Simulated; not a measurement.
# PBE-D3(BJ) against PBEsol-D3(BJ): hypothetical CdI2 type MgH2, uniaxial strain ε_xx = −5.27 %

Start from MgH2 in the CdI2 type structure (space group P-3m1, No. 164; a = 2.984 Å, c = 4.113 Å; a hypothetical phase, not in the database extracts checked). Axes: x lies along a and z along c of the hexagonal cell.

(Cell as relaxed with PBE-D3(BJ).)

Levels (PAW): PBE-D3(BJ) (420 eV, no SOC); PBEsol-D3(BJ) (420 eV, without spin-orbit coupling).

Each level relaxes its own structure.

```
base                 PBE-D3(BJ)  PBEsol-D3(BJ)
-------------------  ----------  -------------
volume per atom        10.57 Å³       10.18 Å³
lattice parameter a     2.984 Å        2.973 Å
band gap                3.75 eV        3.32 eV
```

It is then changed as follows: the cell is compressed by 5.27 % along x with no lateral relaxation, atoms relaxed at fixed cell.

```tsv
quantity	PBE-D3(BJ)	PBEsol-D3(BJ)
energy relative to the base (free energy F)	+13 meV/atom	+13 meV/atom
shift of the gap caused by the change	-0.19 eV	-0.21 eV
shortest interatomic distance	1.914 Å	1.913 Å
stress (xx, yy, zz, yz, xz, xy; compression positive)	(7.76, 1.54, 0.07, -0.22, 0.00, 0.00) GPa	(7.99, 1.57, 0.16, 0.27, 0.00, 0.00) GPa
```

PBE-D3(BJ)'s shift of the gap caused by the change lies 0.02 eV above PBEsol-D3(BJ)'s; the two agree on the energy relative to the base. The opposite signs of the yz stress are no disagreement: the two cells are mirror images in z (the H atom above the Mg plane sits at 1/3, 2/3 with PBE-D3(BJ) and at 2/3, 1/3 with PBEsol-D3(BJ)), which flips that sign. Neither level is exact; PBEsol-D3(BJ) is the comparison here, not a measurement.

Stability against distortions was not tested.
